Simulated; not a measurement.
Input:

```xyz
2
Lattice="4.1477 0.0000 0.0000 0.0000 4.1477 0.0000 2.0738 -2.0738 2.8813" Properties=species:S:1:pos:R:3 pbc="T T T"
S      2.0738     0.0000     1.4407
Cd     0.0000     0.0000     0.0000
```

No spin polarisation.

Method: PBEsol (plane waves to 420 eV, PAW, no spin-orbit coupling). k-mesh 10×10×10 (Γ-centred); smearing 0.05 eV (Fermi–Dirac).

Problem. What space group does the calculation give?

Solution. I-4m2 (No. 119).

Problem. What is the computed electron mass?

Solution. 0.11 mₑ (at Γ).

The levels and masses belong to the bands next to the band gap. The cells carry an imposed strain or load. Effective masses come from finite differences of ±0.01 Å⁻¹. No phonon test of stability was made. The cell was made from CdS in the zinc blende structure (space group F-43m, No. 216) by this change: biaxial strain +0.71 %, plane normal [001], relaxed out of plane.

The program is an electronic-structure code.
